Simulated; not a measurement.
**VBiO4: uniaxial strain ε_xx = +3.53 %**

Base system: VBiO$_{4}$ (space group I4_1/a, No. 88; a = 5.121 Å, c = 11.621 Å). Axes: x, y, z lie along a, b, c of the conventional cell.

It is then changed as follows: uniaxial strain ε_xx = +3.53 %, all other strain components held at zero; the atoms relax in the strained cell.

Level of theory: Kohn–Sham DFT with the r2SCAN functional, run with PAW and 500 eV plane waves, no spin-orbit coupling. k-mesh 7×7×7 (Γ-centred); smearing 0.05 eV (Fermi–Dirac).

```tsv
quantity	base	changed	shift
volume per atom	12.70 Å³	13.15 Å³	+0.45 Å³
shortest interatomic distance	1.723 Å	1.694 Å	-0.029 Å
energy relative to the base (free energy F)	0 meV/atom	+8.0 meV/atom	+8.0 meV/atom
pressure (mean of the normal stresses, compression positive)	0.00 GPa	-3.35 GPa	-3.35 GPa
band gap	2.46 eV	2.55 eV	+0.09 eV
gap character	–	direct at k = (0.143, -0.143, -0.286) in the run's primitive reciprocal basis	–
largest internal atomic displacement	–	0.101 Å	–
stress (xx, yy, zz, yz, xz, xy; compression positive)	–	(-4.94, -3.37, -1.74, 0.00, 0.00, 0.74) GPa	–
```

Final structure:

```yaml
crystal:
  lattice:
    - [-2.65112, 2.56072, 5.81064]
    - [2.65112, -2.56072, 5.81064]
    - [2.65112, 2.56072, -5.81064]
  atoms:
    - { symbol: Bi, position: [0.75871, 0.25871, 0.50000] }
    - { symbol: Bi, position: [0.99129, 0.99129, 0.00000] }
    - { symbol: V, position: [0.25442, 0.75442, 0.50000] }
    - { symbol: V, position: [0.49558, 0.49558, 0.00000] }
    - { symbol: O, position: [0.07686, 0.97639, 0.38788] }
    - { symbol: O, position: [0.58850, 0.68898, 0.61212] }
    - { symbol: O, position: [0.70661, 0.81100, 0.36934] }
    - { symbol: O, position: [0.44166, 0.33727, 0.63066] }
    - { symbol: O, position: [0.67314, 0.27361, 0.11212] }
    - { symbol: O, position: [0.16150, 0.56102, 0.88788] }
    - { symbol: O, position: [0.04339, 0.43900, 0.13066] }
    - { symbol: O, position: [0.30834, 0.91273, 0.86934] }
```

Spin-orbit coupling, missing from the scalar runs, can matter with Bi. No phonon test of stability was made. Seeded moments were not kept for the base. All final runs are without spin polarisation. The base's gap is indirect, with both edges off the k-mesh, on its band path. Each cell has its own path, so the gap shift and the direct character after straining can partly reflect which k-points were sampled: at the k-point named in the table, the direct gap only goes from 2.52 eV to 2.55 eV.
